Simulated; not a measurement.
Density of states of MgB2 (P1, 3 atoms in the cell).

```
MgB2
1.0
    3.06276     0.00000     0.00000
   -1.53138     2.65243     0.00000
    0.00000     0.00000     3.52087
Mg B
1 2
Direct
  0.99962   0.99551   0.00590
  0.66743   0.33677   0.49901
  0.33295   0.66772   0.49509
```

Method: PBEsol, default PAW files made with PBE (plane waves).

SCF settings: basis.ecutwfc = 420 eV; kpoints.mp_grid.grid = 8 8 6; hamiltonian.xc = pbesol; hamiltonian.pseudopotentials = {kind: paw} (the program's default PAW files); scf.occupations.method = cold; scf.occupations.width = 0.272 eV. Keys of the DOS step: output.dos.nscf_kmesh.grid = 8 8 6.

The starting cell comes from a database of computed structures (which also holds hypothetical and non-ambient phases and stackings), without a prior relaxation at this level. Its atoms were displaced at random from the sites of space group no. 191.

Total DOS (both spins), as means of the tabulated values in each energy bin; the zero is the program's Fermi level or highest filled level, and the curve is cut to this window:

(E (eV), states/eV/cell): (-7.75, 0.29); (-7.25, 0.29); (-6.75, 0.61); (-6.25, 0.73); (-5.75, 0.65); (-5.25, 0.74); (-4.75, 0.70); (-4.25, 0.75); (-3.75, 0.97); (-3.25, 0.88); (-2.75, 1.19); (-2.25, 1.17); (-1.75, 0.98); (-1.25, 0.97); (-0.75, 0.85); (-0.25, 0.74); (0.25, 0.52); (0.75, 0.30)

Around zero the curve holds about 0.7 states/eV/cell.

Keys are those of the program.
